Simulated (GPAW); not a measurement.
Worked example: self-consistent single point of AlNi3 (Pm-3m, 4 atoms in the cell) in GPAW.

Computed with LDA (Perdew-Wang 92), GPAW PAW datasets LDA (gpaw-data 1.0.1) (plane waves; GPAW 25.7.0).

```xyz
4
Lattice="3.5259 0.0000 0.0000 0.0000 3.5259 0.0000 0.0000 0.0000 3.5259" Properties=species:S:1:pos:R:3 pbc="T T T"
Al     0.0000     0.0000     0.0000
Ni     0.0000     1.7629     1.7629
Ni     1.7629     0.0000     1.7629
Ni     1.7629     1.7629     0.0000
```
Moments meant for the start (each program seeds them in its own way; μB, in the order of the atoms Al Ni Ni Ni): 0.0 2.0 2.0 2.0.

Reference input (self-consistent single point, DFT PBE, plane waves, GPAW PAW datasets PBE (gpaw-data 1.0.1)): spinpol = true; mode = pw; ecut = 850 eV; xc = PBE; kpts = 8 8 8; mesh shift (steps) = 0 0 0; occupations.name = fermi-dirac; occupations.width = 0.1 eV; nbands = -12; convergence.density = 1e-05 e/electron; convergence.energy = 1e-05 eV/electron; symmetry.symmorphic = false. This run's input differs from it in these lines:

```diff
@@ -18,3 +18,3 @@
             mode={'name': 'pw', 'ecut': 850},
-            xc='PBE',
+            xc='LDA',
             kpts={'size': (8, 8, 8), 'gamma': True},
```

Its files differ too (potentials: GPAW PAW datasets LDA (gpaw-data 1.0.1)).

The program printed (abridged):

```
     iter     time        total  log10-change:  magmom
                         energy   eigst   dens
iter:   1 --:--:--   -29.672325                   +6.0087
iter:   2 --:--:--   -30.977752   -0.42  -1.69    +2.9524
iter:   3 --:--:--   -31.367549   -1.03  -1.71    +0.8958
iter:   4 --:--:--   -31.292237   -1.94  -1.81    +0.9040
iter:   5 --:--:--   -31.356910   -1.99  -1.85    +0.7171
iter:   6 --:--:--   -31.355522   -3.32  -2.25    +0.5273
iter:   7 --:--:--   -31.344829   -3.54  -2.28    +0.4507
iter:   8 --:--:--   -31.340975   -3.99  -2.81    +0.1818
iter:   9 --:--:--   -31.341014   -4.97  -3.01    +0.0773
iter:  10 --:--:--   -31.341081c  -5.10  -3.12    +0.0125
iter:  11 --:--:--   -31.341082c  -6.45  -4.12    -0.0028
iter:  12 --:--:--   -31.341071c  -7.87c -4.43    -0.0030
iter:  13 --:--:--   -31.341067c  -8.43c -4.46    -0.0028
iter:  14 --:--:--   -31.341067c  -8.50c -4.55    -0.0024
iter:  15 --:--:--   -31.341067c  -8.86c -4.67    -0.0018
iter:  16 --:--:--   -31.341063c  -8.05c -4.76    -0.0004
iter:  17 --:--:--   -31.341062c  -9.03c -5.04c   -0.0001
Converged after 17 iterations.

Dipole moment: (-0.000000, -0.000000, -0.000000) |e|*Ang

Total magnetic moment: (0.000000, 0.000000, -0.000062)
Local magnetic moments:
   0 Al ( 0.000000,  0.000000,  0.000000)
   1 Ni ( 0.000000,  0.000000, -0.000023)
   2 Ni ( 0.000000,  0.000000, -0.000023)
   3 Ni ( 0.000000,  0.000000, -0.000023)

Energy contributions relative to reference atoms: (reference = -130480.208917)

Kinetic:        +21.781701
Potential:      -13.062907
External:        +0.000000
XC:             -40.151094
Entropy (-ST):   -0.141523
Local:           +0.161998
SIC:             +0.000000
--------------------------
Free energy:    -31.411824
Extrapolated:   -31.341062

Spin contamination: 0.000011 electrons
Showing only first 2 kpts
                      Up                     Down
   [... lines left out ...]
Fermi level: 8.54553
No gap
   [... lines left out ...]
Energy (eV): -31.341062

Forces in eV/Ang:
  0 Al   -0.00000    0.00000   -0.00000
  1 Ni    0.00000    0.00000    0.00000
  2 Ni    0.00000    0.00000    0.00000
  3 Ni    0.00000    0.00000    0.00000

Stress tensor:
     0.040001    -0.000000     0.000000
    -0.000000     0.040001     0.000000
     0.000000     0.000000     0.040001
Stress (GPa, Voigt): [ 6.4089  6.4089  6.4089  0.      0.     -0.    ]
```

The run converged in 17 iterations. GPAW prints stress with tension positive. Against the reference run the pressure goes from 8.50 to -6.41 GPa and the size of the net moment goes from 0.07 to 0.00 μB/atom.

The starting cell comes from a database of computed structures (which also holds hypothetical and non-ambient phases and stackings), without a prior relaxation at this level. Its lattice was rescaled by a random factor within 2.5 % of one. The starting moments vanished: the run ended non-magnetic, which need not be the lowest state. AlNi3 is a weak itinerant magnet, and a Fermi-Dirac width of 0.1 eV can shrink or quench its moment, so both moments hold only for this smearing and cell. With a pressure of about -6 GPa the cell is away from its equilibrium volume at this level.

Cost on one core of a shared machine: roughly 70 s.
